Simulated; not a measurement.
(GaP)5/(GaAs)1 zinc blende (110) superlattice on GaP

A (110) superlattice of 5 layers of GaP and 1 of GaAs (both in the zinc blende type), in-plane lattice that of GaP; the cell holds Ga6P5As1.

Calculation: PBE (plane waves to 420 eV, PAW). Spin–orbit coupling is left out; PBE gaps are too small against experiment. Its k-point mesh 8×6×3, Fermi–Dirac width 0.01 eV.

- period: 11.81 Å
- in-plane lattice vector: 3.894 Å
- strain of bulk GaAs held on this lattice, in plane and along the normal: -4.16 and -4.19 %, then +2.59 %
- PBE gap of the superlattice over the mesh and listed points off it: 1.30 eV

```
CELL_PARAMETERS angstrom
      3.89389     0.00000     0.00000
      0.00000     5.50491     0.00000
      0.00000     0.00000    11.80649
ATOMIC_POSITIONS crystal
  Ga 0.00000 0.00284 0.00197
  P  0.50000 0.25025 0.99912
  Ga 0.50000 0.50188 0.16391
  P  0.00000 0.75065 0.16509
  Ga 0.00000 0.00131 0.32927
  P  0.50000 0.25147 0.32927
  Ga 0.50000 0.50188 0.49463
  P  0.00000 0.75065 0.49345
  Ga 0.00000 0.00284 0.65657
  P  0.50000 0.25025 0.65942
  Ga 0.50000 0.48497 0.82927
  As 0.00000 0.75100 0.82927
```
